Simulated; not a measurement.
Base system: RbCl in the rock salt structure (space group Fm-3m, No. 225; a = 6.698 Å). Axes: x, y, z lie along the cube axes.

Calculations: PBE (PAW, spin-orbit coupling left out).

Strains are applied to the cell and any free atomic positions relax; under biaxial strain the out-of-plane vector relaxes too.

One change was made to it. Results:

The pressure grows by 38.9 kbar, from 0.1 kbar to 39.0 kbar; the band gap goes up by 0.59 eV to 5.43 eV; the electron mass goes from 0.44 mₑ (at Γ) to 0.40 mₑ (at Γ).

Which of these changes matches the shifts?
(A) isotropic strain −5.71 %
(B) strain tensor (xx, yy, zz, yz, xz, xy) = (+0.82, +0.14, −3.59, −0.86, +0.41, +0.02) %
(C) biaxial strain −2.12 %, plane normal [111], relaxed out of plane
(D) isotropic strain −0.84 %

A, isotropic strain −5.71 %. For comparison, the band gap in the other runs: strain tensor (xx, yy, zz, yz, xz, xy) = (+0.82, +0.14, −3.59, −0.86, +0.41, +0.02) % gives 4.87 eV; biaxial strain −2.12 %, plane normal [111], relaxed out of plane gives 4.87 eV; isotropic strain −0.84 % gives 4.91 eV.

Masses are band curvatures over ±0.01 Å⁻¹ around the edge. Whether these cells are dynamically stable was not tested.
